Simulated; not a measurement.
ZnS (I-4m2), PBEsol with spin-orbit coupling, rigid bands: Condition of this run: biaxial stress xx = yy = -2 GPa (compression positive) (the target of the relaxation). band gap 1.89 eV, N_c = 1.81e18 cm⁻³ and N_v = 1.23e19 cm⁻³ at 300 K, conductivity masses along y (a = (0.00, 2.74, 2.60) Å; b = (2.74, 0.00, 2.60) Å; c = (2.74, 2.74, 0.00) Å) of 0.175 mₑ (electrons) and 0.762 mₑ (holes). Take k_BT = 0.02585 eV.

Problem. A film of it is 8 nm thick, with its normal along the direction named. Estimate the confinement energies in an infinite well.

Solution. ħ²π²/(2m t²) = 0.376 eV·nm²/(m/mₑ × t²) gives 33.6 meV for electrons and 7.71 meV for holes, so the gap would widen to about 1.93 eV. Finite barriers and nonparabolic bands lower this, and with several valleys or bands the heaviest mass along the normal sets the lowest level, not this average.

Problem. Find the intrinsic carrier density and the intrinsic Fermi level.

Solution. n_i = √(N_c N_v) exp(−E_g/2k_BT) = 4.72e18 × exp(−36.55) = 6.3e2 cm⁻³. The level lies (k_BT/2) ln(N_v/N_c) = 25 meV from mid-gap (positive towards the conduction band). Each 0.1 eV added to the gap lowers n_i by a factor of 6.9.

Problem. What thermal injection velocity √(2k_BT/πm) limits a ballistic channel along the direction named?

Solution. 1.29e7 cm/s for electrons and 6.16e6 cm/s for holes, a ratio of √(m_h/m_e) = 2.09, for dilute carriers.

Rigid, parabolic bands with the computed gap; masses take one relaxation time for all states.
